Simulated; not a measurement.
Functionals compared on the (100) surface of rock-salt TiN in its 1x1 cell (cut with top plane N + Ti, bottom plane N + Ti), outermost plane spacing 2.12 Å in the ideal cut, in the program (plane waves, PAW). The structure was relaxed with PBE; the other rows are single points on it, each with its references at the same level. Cutoff 420 eV (500 eV for r2SCAN).

Model: 12-atom slab, N6Ti6, 10.6 Å thick at the start, 12x12x1 mesh, Fermi-Dirac 0.1 eV, dipole correction, all atoms relaxed; start symmetry kept, larger cells not searched; no spin, no spin-orbit, no U. These notes are the PBE run's.

```
functional  surface energy (J/m²)  work function of the top face (eV)  rough cost of the single point
----------  ---------------------  ----------------------------------  ------------------------------
PBE                          1.21                                2.94                               –
LDA                          1.73                                3.37         roughly 40 core-seconds
PBEsol                       1.51                                3.04         roughly 40 core-seconds
RPBE                         0.96                                2.75    very roughly 40 core-seconds
r2SCAN                          ?                                   ?         roughly 80 core-seconds
```

**Question.** Complete the blanks.

**Answer.** 
- r2SCAN, surface energy (J/m²): 1.47
- r2SCAN, work function of the top face (eV): 2.85

The program is a first-principles code.
